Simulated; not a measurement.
Levels about the gap of amorphous hafnium silicate (Hf$_{10}$Si$_{10}$O$_{40}$) (60 atoms in a cell of 877 Å³, 5.12 g/cm³; zone centre alone, so wide bands show as single levels with stretches between that a denser mesh fills), at the geometry that PBE relaxed, where it gives 0.0 GPa on a denser mesh. The participation number counts the atoms over which a state spreads; weights are charges in smoothed Voronoi cells. The levels come from a single point, so bond lengths are those of that geometry. Method of the levels: PBE, scalar-relativistic without spin-orbit coupling. Sampling: the zone centre alone; Fermi-Dirac width 0.02 eV; no spin polarisation. At PBE the levels at the filled edge of the gap each spread over several O atoms, and none stands apart as a defect state; a cell this small can't tell band-tail states from extended ones.

It comes from a melt-quench run on a machine-learned potential (CHGNet), relaxed afterwards by DFT. O atoms were pushed apart under 1.9 Å during the dynamics, to hinder bonds among them. The hot cell started wider than the set density and was brought back towards it in steps. It is the lowest in DFT energy of 2 quenches. It is a model cell: composition and starting density were chosen by hand, and all elements were melted together. No dispersion term was used. Its density started from a set value of 5.40 and ended at 5.12 g/cm³. Cooling (nominally 91 K/ps over its main leg) ran many orders faster than in experiment, which tends to leave more defects and strain. Values belong to this one cell and scatter from quench to quench. Volume and shape were free in the relaxation.

```csv
"E - E(highest filled), eV",filling,participation number,largest on,weight O,weight Hf,weight Si
-0.32,filled,16.3,"O, 2 neighbours",0.95,0.03,0.02
-0.25,filled,10.0,"O, 2 neighbours",0.95,0.04,0.01
-0.20,filled,9.9,"O, 2 neighbours",0.95,0.03,0.01
-0.13,filled,10.8,"O, 2 neighbours",0.95,0.03,0.02
-0.09,filled,9.9,"O, 2 neighbours",0.96,0.02,0.02
-0.05,filled,14.9,"O, 2 neighbours",0.96,0.02,0.02
0.00,filled,9.0,"O, 2 neighbours",0.96,0.03,0.02
4.33,empty,28.8,"Hf, 5 neighbours",0.57,0.37,0.06
4.58,empty,17.9,"Hf, 5 neighbours",0.40,0.57,0.03
4.77,empty,12.5,"Hf, 5 neighbours",0.36,0.62,0.03
4.94,empty,12.7,"Hf, 6 neighbours",0.36,0.61,0.03
4.99,empty,12.3,"Hf, 5 neighbours",0.37,0.61,0.02
5.09,empty,9.8,"Hf, 6 neighbours",0.36,0.60,0.04
5.20,empty,15.0,"Hf, 5 neighbours",0.36,0.61,0.02
```

Least spread among these is the filled level at 0.00 eV, still over about 9 atoms; its largest weight is on an O atom with 2 neighbours (Si 1.63 Å, Hf 1.98 Å).
